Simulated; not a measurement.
Results of LDA (plane waves, PAW) for P₃N₅ (C2/c, No. 15; cell taken from a computed entry).

Numerical settings: plane-wave cutoff 520 eV, 8×8×4 k mesh (along the axes of the cell as run), Fermi–Dirac smearing 0.01 eV, scalar-relativistic PAW data made under PBE.

Cell (relaxed with PBEsol):

```cif
data_N20P12
_chemical_formula_sum 'P12 N20'
_space_group_name_H-M_alt 'C2/c'
_space_group_IT_number 15
_space_group_name_Hall '-C 2yc'
_cell_length_a 8.16263
_cell_length_b 5.86973
_cell_length_c 9.21592
_cell_angle_alpha 90.000
_cell_angle_beta 115.796
_cell_angle_gamma 90.000
loop_
_space_group_symop_operation_xyz
  'x, y, z'
  '-x, -y, -z'
  '-x, y, -z+1/2'
  'x, -y, z+1/2'
  'x+1/2, y+1/2, z'
  '-x+1/2, -y+1/2, -z'
  '-x+1/2, y+1/2, -z+1/2'
  'x+1/2, -y+1/2, z+1/2'
loop_
_atom_site_label
_atom_site_type_symbol
_atom_site_symmetry_multiplicity
_atom_site_Wyckoff_symbol
_atom_site_fract_x
_atom_site_fract_y
_atom_site_fract_z
_atom_site_occupancy
P1 P 4 e 0.00000 0.48213 0.25000 1
P2 P 8 f 0.13459 0.20407 0.05568 1
N1 N 8 f 0.35537 0.14409 0.09949 1
N2 N 8 f 0.13344 0.36158 0.19284 1
N3 N 4 a 0.00000 0.00000 0.00000 1
```
(The calculation used a cell of 16 atoms; values per cell refer to that cell.)

Question: What does this level give for the band gap, smallest direct gap on the k points sampled and direct gap at Γ?

Answer: 
- band gap = 3.48 eV (indirect)
- smallest direct gap on the k points sampled = 3.74 eV
- direct gap at Γ = 4.21 eV

Measured, for comparison: band gap 5.87 ± 0.2 eV (temperature not stated, not corrected to a static lattice, soft X-ray emission and absorption; as tabulated in Tolhurst et al. (2016), doi:10.1002/chem.201601149). Computed (rounded) less measured: band gap -2.39 eV.

Note: cell and atoms aren't relaxed at this level (largest force component 0.19 eV/Å, pressure -4.4 GPa); this cell isn't known to be the ambient phase, and symmetry holds it in the calculation.
